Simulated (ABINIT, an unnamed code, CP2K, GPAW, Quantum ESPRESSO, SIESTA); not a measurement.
## One structure in several programs: ZrCrW (Imma, 6 atoms in the cell)

Self-consistent single point.

```
ZrCrW
1.0
   -2.60085     2.66597     3.68561
    2.60085    -2.66597     3.68561
    2.60085     2.66597    -3.68561
Zr Cr W
2 2 2
Direct
  0.37314   0.12314   0.25000
  0.62686   0.87686   0.75000
  0.00000   0.50000   0.00000
  0.00000   0.00000   0.50000
  0.50000   0.50000   0.00000
  0.00000   0.50000   0.50000
```

All programs got the same cell, k-point mesh and kind of occupations (in the unnamed code's words: kpoints.mp_grid.grid = 4 4 4; scf.occupations.method = fermi_dirac; scf.occupations.width = 0.136 eV); potentials, basis and cutoffs are each program's usual ones.

```json
[
 {"code": "unnamed code", "model": "LDA (PW92), PAW files made with PBE", "pressure (GPa)": "-12.21", "largest force (eV/Å)": "0.001", "k-points": "18", "cutoff": "default"},
 {"code": "ABINIT", "model": "LDA (PW92), PAW (JTH v2.0 LDA PAW)", "pressure (GPa)": "-11.78", "largest force (eV/Å)": "0.008", "k-points": "18", "cutoff": "30 Ha"},
 {"code": "CP2K", "model": "LDA (Pade form), GPW, DZVP-MOLOPT-SR-GTH basis, GTH-PADE potentials (GTH_POTENTIALS)", "pressure (GPa)": "-21.04", "largest force (eV/Å)": "0.047", "k-points": "36", "cutoff": "grid 600 Ry"},
 {"code": "GPAW", "model": "LDA (Perdew-Wang 92), GPAW PAW datasets LDA (gpaw-data 1.0.1)", "pressure (GPa)": "-12.97", "largest force (eV/Å)": "0.001", "k-points": "18", "cutoff": "850 eV"},
 {"code": "SIESTA", "model": "LDA PW92, numerical atomic orbitals TZP, PseudoDojo LDA standard norm-conserving potentials (rewritten from UPF to PSML)", "pressure (GPa)": "-14.47", "largest force (eV/Å)": "0.013", "k-points": "44", "cutoff": "grid 350 Ry"}
]
```

The starting cell comes from a database of computed structures (which also holds hypothetical and non-ambient phases and stackings), without a prior relaxation at this level. On the unnamed code's run: Spin-orbit coupling is off. Spin polarisation is off. In the base run, with a pressure of about -12 GPa the cell is away from its equilibrium volume at this level.

### Question
Why do the programs differ, and what cannot be compared?

### Answer
Differences of this kind can come from the potentials, where these differ, and from what each basis and cutoff leave unconverged. The valence holds different numbers of electrons (unnamed code 80, ABINIT 80, CP2K 80, GPAW 64, SIESTA 80). The zero of total energies and Fermi levels follows the potentials and each program's conventions, so they are not compared here. CP2K and SIESTA use small atom-centred bases, whose incompleteness enters pressures, forces and empty levels differently from a plane-wave cutoff. The unnamed code's pressure is given at a fixed set of plane waves, as the other plane-wave codes print theirs; with its correction for the finite basis it is -12.17 GPa. The same LDA comes in different parametrisations, which differ slightly. The programs reduce the same mesh by symmetry to different extents, which changes the work and not the result. In the pressure, CP2K and SIESTA lie more than 1 GPa from the median of the plane-wave programs.

Left out of this page: Elk and FLEUR (not drawn, or without a comparable value).

Keys are those of the unnamed code.
